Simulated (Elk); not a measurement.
**Several settings converged on NaBr (I4mm, 2 atoms in the cell)**

```xyz
2
Lattice="0.0000 2.9701 2.9701 2.9701 0.0000 2.9701 2.9701 2.9701 0.0000" Properties=species:S:1:pos:R:3 pbc="T T T"
Na     0.0000     0.0000     0.0500
Br     2.9701     2.9701     2.9701
```

Base method: PBE, all-electron FP-LAPW, Elk's shipped species files, APW+lo basis with extra local orbitals in Elk 10.2.4.

Base settings: xctype = 20; rgkmax = 7.5; swidth = 0.000734986 Ha; ngridk = 3 3 3; gmaxvr = 14 1/bohr; nxlo = 2; lorbcnd = true; lmaxi = 3; maxscl = 100.

Core times come from one kind of shared machine, to one figure; runs under 30 s give none.

**The k-point mesh**

The second cell is the first with its lattice scaled by 0.98.

Only quantities that move along the ladder and can be compared are tabulated.

| ngridk | free energy less the last step's (meV/atom) | energy of the compressed cell less the first (meV/atom) | core time / last (rough) |
|---|---|---|---|
| 2 2 2 | 176.73 | 48.89 | – |
| 3 3 3 | 14.94 | 24.78 | – |
| 4 4 4 | 1.13 | 22.00 | – |
| 5 5 5 | 0.06 | 20.81 | – |
| 6 6 6 | -0.10 | 20.62 | 0.3 |
| 7 7 7 | 0.13 | 20.18 | 0.4 |
| 8 8 8 | -0.06 | 20.41 | 0.6 |
| 9 9 9 | -0.12 | 20.55 | 0.7 |
| 10 10 10 | 0.00 | 20.36 | 1 |

Coarsest ngridk that holds the energy of the compressed cell less the first within 2 meV/atom of the last step, with all finer ones: 4 4 4; the step before is off by 4.4 meV/atom.

Coarsest ngridk that holds the free energy within 5 meV/atom of the last step, with all finer ones: 4 4 4; the step before is off by 15 meV/atom.

**The width of Fermi-Dirac smearing**

The mesh stays at the base's, so the ladder's end is converged at best in this setting alone.

Only quantities that move along the ladder and can be compared are tabulated; the gap is left out on so coarse a mesh.

| swidth | free energy less the last step's (meV/atom) |
|---|---|
| 0.0367493 Ha | -110.20 |
| 0.0183747 Ha | -3.14 |
| 0.00734986 Ha | 0.00 |
| 0.00367493 Ha | 0.00 |

Widest swidth that holds the free energy within 5 meV/atom of the last step, with all finer ones: 0.0183747 Ha; the step before is off by 110 meV/atom.

On the base run: the starting cell has typed, rounded lattice constants, without a prior relaxation at this level. Its lattice was rescaled by up to half a per cent. One atom was moved a little off its site on purpose. Values depend on the basis (sphere radii, cutoffs, local orbitals), which need not be converged.
